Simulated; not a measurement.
How far PBE and r2SCAN part for Lu, Lu → Y

Take Lu in the hcp (Mg type) structure (space group P6_3/mmc, No. 194; a = 3.5071 Å, c = 5.4621 Å) as the base.

(Cell as relaxed with PBE.)

Levels (PAW, earlier PAW set): PBE (420 eV, spin-orbit coupling left out); r2SCAN (500 eV, no spin-orbit coupling).

Each level relaxes its own structure.

```
base                      PBE    r2SCAN
-------------------  --------  --------
volume per atom      29.09 Å³  28.99 Å³
lattice parameter a   3.507 Å   3.504 Å
band gap                 zero      zero
```

Perturbation: every Lu is replaced by Y; the structure is relaxed again.

```json
[
 {"quantity": "c/a ratio", "PBE": "1.553", "r2SCAN": "___"},
 {"quantity": "shortest interatomic distance", "PBE": "3.538 Å", "r2SCAN": "___"}
]
```

What does r2SCAN give?


- c/a ratio, r2SCAN: 1.547
- shortest interatomic distance, r2SCAN: 3.555 Å

PBE's c/a ratio lies 0.006 above r2SCAN's; PBE's shortest interatomic distance lies 0.017 Å below r2SCAN's (0.5 %). Neither level is exact; r2SCAN is the comparison here, not a measurement.

Stability against distortions was not tested. The final runs are not spin-polarised.
